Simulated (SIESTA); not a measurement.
Worked example: self-consistent single point of HgS (P3_221, 6 atoms in the cell) in SIESTA.

Level of theory: GGA PBE, numerical atomic orbitals TZP, PseudoDojo PBE standard norm-conserving potentials (rewritten from UPF to PSML) run with SIESTA.

The change in words: lattice scaled by 0.98. Reference geometry:
```yaml
crystal:
  lattice:
    - [4.43071, 0.00000, 0.00000]
    - [-2.21536, 3.83711, 0.00000]
    - [0.00000, 0.00000, 9.74559]
  atoms:
    - { symbol: Hg, position: [0.24155, 0.00000, 0.66667] }
    - { symbol: Hg, position: [0.00000, 0.24155, 0.33333] }
    - { symbol: Hg, position: [0.75845, 0.75845, 0.00000] }
    - { symbol: S, position: [0.54349, 0.00000, 0.16667] }
    - { symbol: S, position: [0.00000, 0.54349, 0.83333] }
    - { symbol: S, position: [0.45651, 0.45651, 0.50000] }
```

Reference input (self-consistent single point, DFT, GGA PBE, numerical atomic orbitals TZP, PseudoDojo PBE standard norm-conserving potentials (rewritten from UPF to PSML)): XC.functional = GGA; XC.authors = PBE; potentials = PseudoDojo PBE standard; PAO.BasisSize = TZP; PAO.EnergyShift = 0.01 Ry; MeshCutoff = 350 Ry; kgrid.MonkhorstPack = 5 5 2; OccupationFunction = FD; ElectronicTemperature = 10 K; MaxSCFIterations = 150; SCF.Mixer.Method = Broyden; SCF.Mixer.Weight = 0.1. This run's input differs from it in these lines:

```diff
@@ -10,7 +10,7 @@
 %endblock ChemicalSpeciesLabel
-LatticeConstant              4.430710 Ang
+LatticeConstant              4.342096 Ang
 %block LatticeVectors
      1.000000000    0.000000000    0.000000000
-    -0.500000000    0.866025310    0.000000000
-     0.000000000    0.000000000    2.199554925
+    -0.500000000    0.866025302    0.000000000
+     0.000000000    0.000000000    2.199554777
 %endblock LatticeVectors
```

Log, with long lists cut:

```
        iscf     Eharris(eV)        E_KS(eV)     FreeEng(eV)     dDmax    Ef(eV) dHmax(eV)
   scf:    1   -14270.803883   -14402.807638   -14402.807638  1.922529  0.000703 37.615000
   scf:    2   -14501.737503   -14456.254279   -14456.254279  1.020142 -0.792467 25.021125
   scf:    3   -14511.066984   -14491.320729   -14491.320729  0.815855 -1.818429  5.542777
   scf:    4   -14484.705879   -14488.295570   -14488.295570  0.189509 -0.739553  9.631775
   scf:    5   -14494.936850   -14492.449874   -14492.449874  0.314052 -1.232861  1.687666
   [... 3 lines left out ...]
   scf:    9   -14492.586976   -14492.586977   -14492.586977  0.000538 -1.716221  0.012581
   scf:   10   -14492.586986   -14492.586982   -14492.586982  0.000622 -1.717225  0.012335
   scf:   11   -14492.586992   -14492.586989   -14492.586989  0.000481 -1.721050  0.000612
   scf:   12   -14492.586989   -14492.586989   -14492.586989  0.000087 -1.721183  0.000423
SCF Convergence by DM+H criterion
max |DM_out - DM_in|         :     0.0000871985
max |H_out - H_in|      (eV) :     0.0004230909
SCF cycle converged after 12 iterations

Using DM_out to compute the final energy and forces

siesta: E_KS(eV) =           -14492.5870

siesta: E_KS - E_eggbox =    -14492.5870

siesta: Atomic forces (eV/Ang):
     1    0.082034    0.000050   -0.000060
     2   -0.040976    0.071073    0.000061
     3   -0.041019   -0.071048   -0.000000
     4   -0.835318   -0.000020   -0.000071
     5    0.417641   -0.723417    0.000071
     6    0.417633    0.723362   -0.000001
   Tot   -0.000005   -0.000001    0.000001
   Max    0.835318
   Res    0.342651    sqrt( Sum f_i^2 / 3N )
   Max    0.835318    constrained

   [... lines left out ...]
siesta: FreeEng =    -14492.586989
siesta: Cell volume =        155.942189 Ang**3
siesta:         -12.48213102         -4.31532079  kBar
   [... lines left out ...]
             -0.289   0.170   0.253   0.178   0.028   0.033   0.031   0.030

              0.026

mulliken: Qtot =       78.000

Mulliken Atomic Populations:
Atom #   charge [q] valence [e]  Species
     1     0.696080   19.303920  Hg
     2     0.696080   19.303920  Hg
     3     0.696077   19.303923  Hg
     4    -0.696078    6.696078  S
     5    -0.696078    6.696078  S
     6    -0.696081    6.696081  S
 Total     0.000000
```

The run converged in 12 iterations. Against the reference run the free energy falls by 31.9 meV/atom, the pressure goes from -4.81 to -1.25 GPa, the largest force goes from 0.181 to 0.835 eV/Å and the gap on the mesh goes from 2.038 to 2.207 eV.

The starting cell comes from a database of computed structures (which also holds hypothetical and non-ambient phases and stackings), without a prior relaxation at this level. For this run, on top of that: lattice scaled by 0.98. Spin-orbit coupling is off. The atom-centred TZP basis is incomplete: basis-set superposition favours smaller cells and makes the pressure too negative, so the fall in energy on compression doesn't show that PBE's own equilibrium volume is smaller than the reference cell.

Cost on one core of a shared machine: roughly 30 s.
